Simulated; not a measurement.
# ZnGeP2, response to strain

Base system: ZnGeP2 in the chalcopyrite structure (space group I-42d, No. 122).

```
CELL_PARAMETERS angstrom
     -2.68698     2.68698     5.31275
      2.68698    -2.68698     5.31275
      2.68698     2.68698    -5.31275
ATOMIC_POSITIONS crystal
  Zn 0.00000 0.00000 0.00000
  Zn 0.75000 0.25000 0.50000
  Ge 0.50000 0.50000 0.00000
  Ge 0.25000 0.75000 0.50000
  P  0.87500 0.87461 0.49961
  P  0.12539 0.62500 0.00039
  P  0.37500 0.37539 0.50039
  P  0.62461 0.12500 0.99961
```

Strains are applied to the cell and any free atomic positions relax.

Calculations: Kohn–Sham DFT with the LDA functional, run with PAW and 420 eV plane waves, without spin-orbit coupling.

Notes on the quantities. energy relative to the base: free energy F; pressure: mean of the normal stresses, compression positive.

```json
[
 {"change": "base", "energy relative to the base": "0 meV/atom", "gap character": "indirect, Γ → M–S (33 % along)", "pressure": "-0.01 GPa", "volume per atom": "19.18 Å³"},
 {"change": "isotropic strain +0.75 %", "energy relative to the base": "+2.6 meV/atom", "gap character": "indirect, Γ → M–S (33 % along)", "pressure": "-1.90 GPa", "volume per atom": "19.61 Å³"},
 {"change": "isotropic strain +2.25 %", "energy relative to the base": "+22 meV/atom", "gap character": "direct at Γ", "pressure": "-5.10 GPa", "volume per atom": "20.50 Å³"},
 {"change": "isotropic strain +3.00 %", "energy relative to the base": "+39 meV/atom", "gap character": "direct at Γ", "pressure": "-6.44 GPa", "volume per atom": "20.96 Å³"}
]
```

Gaps are read on the SCF mesh and a high-symmetry path. No phonon test of stability was made.
